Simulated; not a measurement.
A computed series for KBr: response to strain

The parent structure is KBr in the rock salt structure (space group Fm-3m, No. 225).

```yaml
crystal:
  lattice:
    - [0.00000, 3.35261, 3.35261]
    - [3.35261, 0.00000, 3.35261]
    - [3.35261, 3.35261, 0.00000]
  atoms:
    - { symbol: Br, position: [0.00000, 0.00000, 0.00000] }
    - { symbol: K, position: [0.50000, 0.50000, 0.50000] }
```

Cartesian axes are those of the cell as printed.

Strains are applied to the cell and any free atomic positions relax; under biaxial strain the out-of-plane vector relaxes too; under stress the whole cell relaxes.

All numbers come from Kohn–Sham DFT with the PBE functional, run with PAW and 420 eV plane waves, scalar-relativistic without spin-orbit coupling.

Notes on the quantities. pressure: mean of the normal stresses, compression positive.

```tsv
variant	pressure	band gap	electron mass
base	0.00 GPa	4.31 eV	0.39 mₑ (at Γ)
biaxial strain −0.92 %, plane normal [001], relaxed out of plane	___	___	0.39 mₑ (at Γ)
biaxial strain +1.40 %, plane normal [001], relaxed out of plane	-0.28 GPa	4.25 eV	0.39 mₑ (at Γ)
biaxial strain −1.34 %, plane normal [110], relaxed out of plane	0.24 GPa	4.33 eV	0.39 mₑ (at Γ)
biaxial strain −1.16 %, plane normal [110], relaxed out of plane	0.20 GPa	4.33 eV	0.39 mₑ (at Γ)
isotropic strain −3.17 %	1.64 GPa	4.57 eV	0.37 mₑ (at Γ)
uniaxial strain ε_yy = −2.07 %	0.32 GPa	4.36 eV	0.38 mₑ (at Γ)
uniaxial stress, 1 GPa tension along z	–	4.22 eV	0.38 mₑ along z, 0.41 mₑ across (at Γ)
tensor shear ε_xy = +2.42 %	0.00 GPa	4.25 eV	0.39 mₑ (at Γ)
uniaxial stress, 3 GPa compression along x	–	4.39 eV	0.43 mₑ along x, 0.36 mₑ across (at Γ)
```

Some entries are withheld; estimate them.


- biaxial strain −0.92 %, plane normal [001], relaxed out of plane, pressure: 0.22 GPa
- biaxial strain −0.92 %, plane normal [001], relaxed out of plane, band gap: 4.35 eV

Effective masses come from finite differences of ±0.01 Å⁻¹. Beyond what the load breaks, stability against distortions was not tested.
